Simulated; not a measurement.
Consider LiNbO3 (space group R3c, No. 161).

```
CELL_PARAMETERS angstrom
      2.59494     1.49819     4.67151
     -2.59494     1.49819     4.67151
      0.00000    -2.99637     4.67151
ATOMIC_POSITIONS crystal
  Li 0.28074 0.28074 0.28074
  Li 0.78074 0.78074 0.78074
  Nb 0.99950 0.99950 0.99950
  Nb 0.49950 0.49950 0.49950
  O  0.10960 0.35709 0.72016
  O  0.72016 0.10960 0.35709
  O  0.35709 0.72016 0.10960
  O  0.22016 0.85709 0.60960
  O  0.85709 0.60960 0.22016
  O  0.60960 0.22016 0.85709
```

Cartesian axes are those of the cell as printed.

Level of theory: PBE/PAW, no spin-orbit coupling.

It is then changed as follows: uniaxial strain ε_xx = −1.50 %, all other strain components held at zero, atoms relaxed at fixed cell.

Predict the stress tensor and what it implies for the stiffness.

Stress of the strained cell less that of the base (GPa, compression positive):
```
   2.89    0.00    0.00
   0.00    0.93    0.20
   0.00    0.20    0.95
```

Then −Δσ_ii/ε with ε = -0.0150 gives secant stiffness values (nonlinear terms included at this strain): C11 ≈ 193 GPa, C12 ≈ 62 GPa and C13 ≈ 63 GPa.

Whether these cells are dynamically stable was not tested.
